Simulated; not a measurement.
How a calculation on BaZrS₃ (Pnma, 20 atoms in the cell) responds to its settings

```xyz
20
Lattice="7.1730 0.0000 0.0000 0.0000 10.0960 0.0000 0.0000 0.0000 7.1017" Properties=species:S:1:pos:R:3 pbc="T T T"
Ba     0.3087     2.5240     0.0621
Ba     6.8644     7.5720     7.0396
Ba     3.2779     7.5720     3.6130
Ba     3.8952     2.5240     3.4887
Zr     0.0000     0.0000     3.5509
Zr     3.5865     0.0000     0.0000
Zr     3.5865     5.0480     0.0000
Zr     0.0000     5.0480     3.5509
S      7.1311     2.5240     3.9833
S      0.0419     7.5720     3.1184
S      3.6284     7.5720     0.4325
S      3.5446     2.5240     6.6692
S      1.5297     9.7748     5.5863
S      5.6433     0.3213     1.5154
S      2.0568     0.3213     2.0355
S      5.1162     9.7748     5.0662
S      5.1162     5.3693     5.0662
S      2.0568     4.7268     2.0355
S      5.6433     4.7268     1.5154
S      1.5297     5.3693     5.5863
```

Base run A: the program with PBE, PAW files, self-consistent single point.

Its settings: kpoints.mp_grid.grid = 3 2 3; kpoints.mp_grid.shift = 0.5 0.5 0.5; hamiltonian.xc = pbe; hamiltonian.pseudopotentials = {kind: paw} (the program's default PAW files); scf.occupations.method = fermi_dirac; scf.occupations.width = 0.05 eV.

The starting cell comes from a database of computed structures (which also holds hypothetical and non-ambient phases and stackings), without a prior relaxation at this level. Its lattice was rescaled by a random factor within 2.5 % of one. The program's pressure includes its estimate of the finite-basis (Pulay) stress. The shifted mesh does not hold Γ, so a gap read on it misses any band edge there.

A dash stands where there is no value to compare (another energy zero or no entropy term, no result, no spin, no clean gap, or a mesh too coarse for one). 

Runs:
- B: hamiltonian.hubbard.sites: default → [{species: Zr, l: d, u_eff: 1.0}] eV; hamiltonian.hubbard.projectors: default → ortho-atomic [PBE+U]
- C: hamiltonian.hubbard.sites: default → [{species: Zr, l: d, u_eff: 2.0}] eV; hamiltonian.hubbard.projectors: default → ortho-atomic [PBE+U]
- D: hamiltonian.hubbard.sites: default → [{species: Zr, l: d, u_eff: 3.0}] eV; hamiltonian.hubbard.projectors: default → ortho-atomic [PBE+U]
- E: hamiltonian.hubbard.sites: default → [{species: Zr, l: d, u_eff: 4.0}] eV; hamiltonian.hubbard.projectors: default → ortho-atomic [PBE+U]
- F: hamiltonian.hubbard.sites: default → [{species: Zr, l: d, u_eff: 5.0}] eV; hamiltonian.hubbard.projectors: default → ortho-atomic [PBE+U]
- G: hamiltonian.hubbard.sites: default → [{species: Zr, l: d, u_eff: 6.0}] eV; hamiltonian.hubbard.projectors: default → ortho-atomic [PBE+U]
- H: hamiltonian.hubbard.sites: default → [{species: Zr, l: d, u_eff: 7.0}] eV; hamiltonian.hubbard.projectors: default → ortho-atomic [PBE+U]
- I: hamiltonian.hubbard.sites: default → [{species: Zr, l: d, u_eff: 8.0}] eV; hamiltonian.hubbard.projectors: default → ortho-atomic [PBE+U]

```csv
run,pressure (GPa),largest force (eV/Å),gap on the mesh (eV),Hubbard energy (eV/atom)
A,-1.23,0.058,1.529,–
B,-0.88,0.059,1.636,0.192
C,-0.50,0.086,1.759,0.376
D,-0.11,0.118,1.901,0.550
E,[?],0.155,[?],0.715
F,0.77,0.194,2.250,0.869
G,1.26,0.235,2.463,1.010
H,1.77,0.279,2.705,1.139
I,2.31,0.323,2.849,1.257
```

### Question
Complete the blanks.

### Answer

- E, pressure (GPa): 0.32
- E, gap on the mesh (eV): 2.063

Keys are those of the program.
